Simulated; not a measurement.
## Response to strain in CsSnI3

The parent structure is CsSnI3 in the cubic perovskite structure (space group Pm-3m, No. 221; a = 6.2244 Å). Axes: x, y, z lie along the cube axes.

Strains are applied to the cell and any free atomic positions relax; under biaxial strain the out-of-plane vector relaxes too; under stress the whole cell relaxes.

The values are results of plane-wave PAW DFT at the r2SCAN level (unnamed code 500 eV), without spin-orbit coupling, not measurements.

Notes on the quantities. energy relative to the base: free energy F.

| change | shortest interatomic distance | pressure | energy relative to the base |
|---|---|---|---|
| base | 5.881 bohr | 0.00 GPa | 0 meV/atom |
| biaxial strain −1.65 %, plane normal [001], relaxed out of plane | 5.784 bohr | 0.56 GPa | +4.0 meV/atom |
| biaxial strain −0.17 %, plane normal [001], relaxed out of plane | 5.871 bohr | 0.05 GPa | 0.0 meV/atom |
| biaxial strain +1.55 %, plane normal [111], relaxed out of plane | (withheld) | -0.22 GPa | +1.6 meV/atom |
| isotropic strain −5.83 % | 5.538 bohr | 4.8 GPa | +99 meV/atom |
| tensor shear ε_xy = −3.72 % | 5.881 bohr | 0.03 GPa | (withheld) |
| uniaxial stress, 0.5 GPa tension along x | 5.873 bohr | – | +1.0 meV/atom |
| tensor shear ε_yz = −1.15 % | 5.881 bohr | 0.00 GPa | +0.4 meV/atom |
| uniaxial stress, 2 GPa tension along z | 5.836 bohr | – | +27 meV/atom |

Problem. What belongs in the blanks?

Solution. 
- biaxial strain +1.55 %, plane normal [111], relaxed out of plane, shortest interatomic distance: 5.909 bohr
- tensor shear ε_xy = −3.72 %, energy relative to the base: +4.5 meV/atom

A case with no gap was solved on a k-mesh chosen for an insulator, which is coarse for it. Beyond what the load breaks, stability against distortions was not tested. All final runs are without spin polarisation. Many cubic perovskites are stable only at high temperature; tilts and polar distortions were not tested.
